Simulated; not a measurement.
Results of LDA (plane waves, PAW) for ZrAg (P4/nmm, No. 129).

Excerpt of the program's output:

```
Relaxation: its limit of steps is 80 (relax.max_steps)
Crystal: 4 atoms, lattice volume = 76.756 Å³
Basis set: ecut = 520 eV, 2049 PW (Γ), exchange–correlation on 54×54×100 points (8 copies of the dense FFT grid, shifted against one another)
Bands: 38, of which v1, the nominal top of the filled ones, is band 31 counted from 1 (30 counted from 0)
Symmetry: 16 space group operations
Space group: P4/nmm (ITA 129), of the structure as read, at distance tolerance 4.2e-5 Å
k-points: 225 of 2048
Initial density: superposition of atomic densities (chi_scale 0.1, normalization cell, long waves kept (reshape's long-wave potential 0.07 eV rms))
Functional: x = slater, c = lda
SCF iter   1: F=—  HF=-23092.185779 eV  |F-HF|=—  |Δ(HF+E_count)|=         —  Δρ=3.86e-1  dr2=3.19e2
SCF iter   2: F=—  HF=-23080.511323 eV  |F-HF|=—  |Δ(HF+E_count)|=    1.17e1  Δρ=1.89e-1  dr2=9.73e1
  ...
SCF 1 converged in 11 iterations: F = -23072.043797 eV  dr2 = 9.38e-10
Crystal: 4 atoms, lattice volume = 76.756 Å³
Initial density: handed on by an earlier stage of this run
SCF 2 converged in 6 iterations: F = -23072.043656 eV  dr2 = 4.35e-9
Crystal: 4 atoms, lattice volume = 76.756 Å³
SCF 3 converged in 8 iterations: F = -23072.043818 eV  dr2 = 8.84e-13
Crystal: 4 atoms, lattice volume = 76.756 Å³
SCF iter   4: F=—  HF=-23072.043818 eV  |F-HF|=—  |Δ(HF+E_count)|=  7.28e-12  Δρ=6.61e-8  dr2=7.17e-12
SCF iter   5: F=-23072.043818 eV  HF=-23072.043818 eV  |F-HF|=7.28e-12  |Δ(HF+E_count)|=  7.28e-12  Δρ=3.17e-8  dr2=2.14e-12
SCF 4 converged in 5 iterations: F = -23072.043818 eV  dr2 = 2.14e-12
SCF converged after 5 iterations
Free energy (F): -23072.043818 eV
Internal energy: -23072.026060 eV  (E = F + TS)
E sigma→0 (E₀):  -23072.034939 eV
Fermi energy:    16.144755 eV
--- Forces (eV/Å), atoms counted from 1 ---
  atom   1  Zr    -0.00000000     0.00000000     0.00005093
  atom   2  Zr     0.00000000     0.00000000    -0.00005093
  atom   3  Ag    -0.00000000     0.00000000     0.00009045
  atom   4  Ag     0.00000000     0.00000000    -0.00009045
--- Stress (GPa, compression-positive) ---
       -2.504625       0.000000       0.000000
        0.000000      -2.504625       0.000000
        0.000000       0.000000      -2.510628
  P = ⅓ Tr σ = -2.5066 GPa (-25.066 kbar)
```

**Question.** Write an input file that could have produced this run (the log leaves some choices open).

**Answer.** Several could match; the one computed here: 
Input:
```yaml
crystal:
  lattice:
    - [3.4387848343, 0.0, 0.0]
    - [0.0, 3.4387848343, 0.0]
    - [0.0, 0.0, 6.4908526741]
  atoms:
    - { symbol: Zr, position: [0.5, 0.0, 0.1451453419] }
    - { symbol: Zr, position: [0.0, 0.5, 0.8548546581] }
    - { symbol: Ag, position: [0.5, 0.0, 0.613020772] }
    - { symbol: Ag, position: [0.0, 0.5, 0.386979228] }
basis:
  ecutwfc: 520
  ecutrho_ratio: 4
  xc_grid: 2
kpoints:
  mp_grid: { grid: [16, 16, 8] }
hamiltonian:
  xc: lda
  dispersion: none
  pseudopotentials: { paw: { folder: ./paw }, kind: paw }
scf:
  occupations: { method: fermi_dirac, width: 0.05 }
output:
  forces: true
  stress: true
  eigenvalues: true
relax:
  f_tol: 0.004
  escape_saddle: false
  max_steps: 80
  cell: { stress_tol: 0.02, fix: [volume] }
```

The cell is one volume of an energy–volume scan, off the minimum.

The PAW data were made under PBE.

It cost very roughly 4 core-minutes of CPU time.
